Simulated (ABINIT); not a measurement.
**Convergence study of the k-point mesh for BP (R3m, 2 atoms in the cell)**

```
BP
1.0
    0.00000     2.28135     2.28135
    2.28135     0.00000     2.28135
    2.28135     2.28135     0.00000
B P
1 1
Direct
  0.00633   0.00633   0.00633
  0.25000   0.25000   0.25000
```

Computed with PBE, norm-conserving pseudopotentials (PseudoDojo nc-sr-05 PBE standard) (plane waves; ABINIT).

Base settings: pseudos = [B.upf, P.upf]; ecut = 38 Ha; ixc = 11; occopt = 3; tsmear = 0.00183747 Ha; ngkpt = 7 7 7; nshiftk = 1; shiftk = 0 0 0; potentials = PseudoDojo nc-sr-05 PBE standard; nband = 9.

The second cell is the first with its lattice scaled by 0.98.

Only quantities that move along the ladder and can be compared are tabulated.

The count of work is k-points × plane waves × bands × iterations; it is no time. 

The starting cell has typed, rounded lattice constants, without a prior relaxation at this level. Its lattice was rescaled by up to half a per cent. One atom was moved a little off its site on purpose. In the base run, forces exceed 1 eV/Å.

Steps (ngkpt): 2 2 2; 3 3 3; 4 4 4; 5 5 5; 6 6 6; 7 7 7; 8 8 8; 9 9 9; 10 10 10; 11 11 11; 12 12 12; 13 13 13; 16 16 16; 18 18 18; 22 22 22; 27 27 27.

Problem. What is the coarsest ngkpt that holds the forces within 0.02 eV/Å of the last step, with all finer ones?

Solution. 5 5 5, at 0.010 of the last step's count of work; the step before is off by 0.037 eV/Å.

Problem. What is the coarsest ngkpt that holds the energy of the compressed cell less the first within 2 meV/atom of the last step, with all finer ones?

Solution. 5 5 5, at 0.010 of the last step's count of work; the step before is off by 4.9 meV/atom.

| ngkpt | free energy less the last step's (meV/atom) | energy of the compressed cell less the first (meV/atom) | pressure (GPa) | largest difference of a force vector from the last step's (eV/Å) | gap on the mesh (eV) | count of work / last |
|---|---|---|---|---|---|---|
| 2 2 2 | 1424.46 | 85.00 | 13.62 | 0.366 | 0.944 | 0.0011 |
| 3 3 3 | 309.02 | 32.07 | 2.06 | 0.107 | 1.124 | 0.0033 |
| 4 4 4 | 84.65 | 20.92 | -0.35 | 0.037 | 1.101 | 0.0070 |
| 5 5 5 | 25.97 | 17.68 | -1.05 | 0.013 | 1.026 | 0.010 |
| 6 6 6 | 8.56 | 16.60 | -1.27 | 0.005 | 1.118 | 0.017 |
| 7 7 7 | 2.97 | 16.23 | -1.35 | 0.002 | 1.033 | 0.024 |
| 8 8 8 | 1.07 | 16.09 | -1.38 | 0.001 | 1.061 | 0.035 |
| 9 9 9 | 0.40 | 16.04 | -1.39 | 0.000 | 1.049 | 0.046 |
| 10 10 10 | 0.15 | 16.02 | -1.39 | 0.000 | 1.033 | 0.063 |
| 11 11 11 | 0.06 | 16.01 | -1.39 | 0.000 | 1.063 | 0.079 |
| 12 12 12 | 0.02 | 16.01 | -1.39 | 0.000 | 1.029 | 0.10 |
| 13 13 13 | 0.01 | 16.01 | -1.39 | 0.000 | 1.047 | 0.13 |
| 16 16 16 | 0.00 | 16.01 | -1.39 | 0.000 | 1.041 | 0.23 |
| 18 18 18 | 0.00 | 16.01 | -1.39 | 0.000 | 1.042 | 0.32 |
| 22 22 22 | 0.00 | 16.01 | -1.39 | 0.000 | 1.029 | 0.56 |
| 27 27 27 | 0.00 | 16.01 | -1.39 | 0.000 | 1.030 | 1.0 |

The energy difference between the two cells stays within 1 meV/atom of the last step's from 6 6 6 on, the total only from 9 9 9 on: much of the error is common to both cells and cancels.

The gap on the mesh jumps up and down from mesh to mesh; it is no smooth measure of convergence.
